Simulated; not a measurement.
Start of a relaxation of zinc blende ZnSe, (110) cell, strained to AlP (held in plane at the lattice of AlP):

```xyz
4
Lattice="3.8952 0.0000 0.0000 0.0000 5.5074 0.0000 0.0000 0.0000 4.1716" Properties=species:S:1:pos:R:3 pbc="T T T"
Zn     0.0000     0.0000     0.0000
Se     1.9476     1.3769     0.0000
Zn     1.9476     2.7537     2.0858
Se     0.0000     4.1306     2.0858
```

Computed with PBE (plane waves to 420 eV, PAW). No spin–orbit coupling. Its k-point mesh 8×6×8, Fermi–Dirac width 0.01 eV.

Held fixed: cell quantities a, b, angles; free forces relaxed under 0.01 eV/Å.

Question: What does it relax into, and how much energy is released?

Answer: The energy falls by 0.031 eV, and the end has space group Imm2, which the start had and the run cannot lower.

```xyz
4
Lattice="3.8952 0.0000 0.0000 0.0000 5.5074 0.0000 0.0000 0.0000 4.1836" Properties=species:S:1:pos:R:3 pbc="T T T"
Zn     0.0000    -0.0375     0.0000
Se     1.9476     1.4144     0.0000
Zn     1.9476     2.7162     2.0918
Se     0.0000     4.1681     2.0918
```
